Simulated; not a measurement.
A computed series for KI: response to strain

The reference is KI in the rock salt structure (space group Fm-3m, No. 225).

```xyz
2
Lattice="0.0000 3.5912 3.5912 3.5912 0.0000 3.5912 3.5912 3.5912 0.0000" Properties=species:S:1:pos:R:3 pbc="T T T"
K      0.0000     0.0000     0.0000
I      3.5912     3.5912     3.5912
```

Cartesian axes are those of the cell as printed.

Strains are applied to the cell and any free atomic positions relax; under biaxial strain the out-of-plane vector relaxes too.

Calculations: Kohn–Sham DFT with the PBE functional, run with PAW and 420 eV plane waves, scalar-relativistic without spin-orbit coupling.

Candidates:
(a) biaxial strain +0.42 %, plane normal [111], relaxed out of plane
(b) biaxial strain +0.83 %, plane normal [111], relaxed out of plane
(c) biaxial strain +1.25 %, plane normal [111], relaxed out of plane
(d) biaxial strain −1.25 %, plane normal [111], relaxed out of plane
(e) biaxial strain +2.08 %, plane normal [111], relaxed out of plane

**Question.** Order them by out-of-plane strain, lowest first.

**Answer.** (e) biaxial strain +2.08 %, plane normal [111], relaxed out of plane (-2.20 %), (c) biaxial strain +1.25 %, plane normal [111], relaxed out of plane (-1.31 %), (b) biaxial strain +0.83 %, plane normal [111], relaxed out of plane (-0.87 %), (a) biaxial strain +0.42 %, plane normal [111], relaxed out of plane (-0.44 %), (d) biaxial strain −1.25 %, plane normal [111], relaxed out of plane (+1.28 %)

No phonon test of stability was made.
